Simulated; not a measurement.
The parent structure is Pt in the fcc (Cu type) structure (space group Fm-3m, No. 225; a = 3.920 Å; relaxed with 0.1 eV smearing). Axes: x, y, z lie along the cube axes.

Method: PBEsol, PAW, 420 eV (no spin-orbit coupling).

Before the change:

The shortest interatomic distance is 2.772 Å.

Perturbation: compressive biaxial strain of 3.00 % in the plane normal to [001], as in epitaxy on a mismatched substrate; the out-of-plane cell vector and the atoms relax.

**Question.** Predict the new in-plane stress and shortest interatomic distance.

**Answer.** The mean in-plane stress (compression positive) comes out as +10.2 GPa; the shortest interatomic distance shrinks by 0.083 Å (2.772 Å → 2.689 Å).

Stability against distortions was not tested. The final runs are not spin-polarised.
